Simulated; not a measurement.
Structures of equal composition on the (111) surface of germanium: C on one of 1 atoms of the third shell, Cl on every dangling bond; C on one of 1 surface atoms, Cl on every dangling bond; C on one of 1 atoms under the surface, Cl on every dangling bond. The slabs share one bottom face, and each structure is named by its start. These are constructed structures in small cells; real faces may alloy, dewet or reconstruct in larger ones, and not all known structures of the face are among them. Slabs of about 15 Å with all that they carry, Fermi-Dirac smearing of 0.025 eV. Bottom of the slabs: built like the top, H on every dangling bond, free. Relaxed from the named starts with such symmetry as they have, on meshes of like density; energies extrapolated to zero smearing; no spin-orbit coupling, no U. Spin-polarised runs, if any, are marked in brackets, and their order is one that fits the cell; the others ran without spin.

Calculation: PBE (plane waves to 420 eV, PAW).

Put the candidates in order of energy per 1x1 cell, lowest first, for PBE.

C on one of 1 atoms under the surface, Cl on every dangling bond (0.000 eV, no gap over 0.04 eV on the mesh), C on one of 1 atoms of the third shell, Cl on every dangling bond (0.179 eV, no gap over 0.04 eV on the mesh), C on one of 1 surface atoms, Cl on every dangling bond (0.740 eV, no gap over 0.04 eV on the mesh)
